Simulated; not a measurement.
F on the 1x1 (001) surface of tetragonal WSi2 (cut with top plane Si), one in a 2x2 cell, energies for each (41.7 Å²). Energies are against ½ F2(g), without zero-point or thermal terms; each row is named by its start.

The numbers are results of PBE (plane waves to 420 eV, PAW), not measurements.

Model: 25-atom slab, 6.4 Å thick at the start under the adsorbate (thin: gaps and levels are the slab's own), 5x5x1 mesh, Fermi-Dirac 0.1 eV, dipole correction, 12 atoms held, the rest relaxed; each run with such symmetry as its start has; no spin, no spin-orbit, no U, no dispersion correction.

A negative adsorption energy means that the adsorbate is more stable on the surface than in its reference. Heights count from the host atoms within 0.3 Å of the top one.

```
starting site              E_ads (eV)  height (Å)  nearest host atom (Å)  bonded to  Δ work function (eV)  lateral drift (Å)
-------------------------  ----------  ----------  ---------------------  ---------  --------------------  -----------------
top Si                              ?        1.64                Si 1.63         Si                     ?                0.0
over W at depth 1.3 Å           -2.90        0.98                 W 2.28          W                  0.32                0.0
bridge Si-Si (span 3.2 Å)           ?           ?                Si 2.04       2 Si                  0.22                0.0
```

Problem. What belongs in the gaps?

Solution. 
- top Si, E_ads (eV): -4.35
- top Si, Δ work function (eV): 0.56
- bridge Si-Si (span 3.2 Å), E_ads (eV): -2.93
- bridge Si-Si (span 3.2 Å), height (Å): 1.46
